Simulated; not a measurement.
Stackings of BN, each relaxed in full at PBE; most need not occur in nature. Hexagonality is the share of layers with hexagonal neighbours. Left out are stackings that lost their coordination or have a gap under 0.1 eV; one stacking stands for each hexagonality.

Methods: PBE (plane waves to 420 eV, PAW); HSE06 (plane waves to 420 eV, PAW). Geometries and values that name no level are of the first. Spin–orbit coupling is left out; PBE gaps are too small against experiment. HSE06 ran on meshes of its own (6×6×6); its edges and gaps are taken over the mesh and over extra points off it, mostly where PBE has its edges.

```json
[
 {"polytype (h, c layers)": "3C (c)", "hexagonality (%)": "0", "PBE gap (eV)": "4.46"},
 {"polytype (h, c layers)": "6H (hcchcc)", "hexagonality (%)": "33.30", "PBE gap (eV)": "5.19"},
 {"polytype (h, c layers)": "4H (hchc)", "hexagonality (%)": "50.00", "PBE gap (eV)": "5.50"},
 {"polytype (h, c layers)": "6H (hchhhc)", "hexagonality (%)": "66.70", "PBE gap (eV)": "5.58"},
 {"polytype (h, c layers)": "2H (hh)", "hexagonality (%)": "100.0", "PBE gap (eV)": "5.23"}
]
```

Q: Does y = a + b x describe these rows, with x the second column and y the third?

A: Poorly. Fitted to all rows but the one at x = 50.00, it gives a = 4.710 and b = 0.00810 and misses them by 0.274 (root mean square), 24 % of their range.
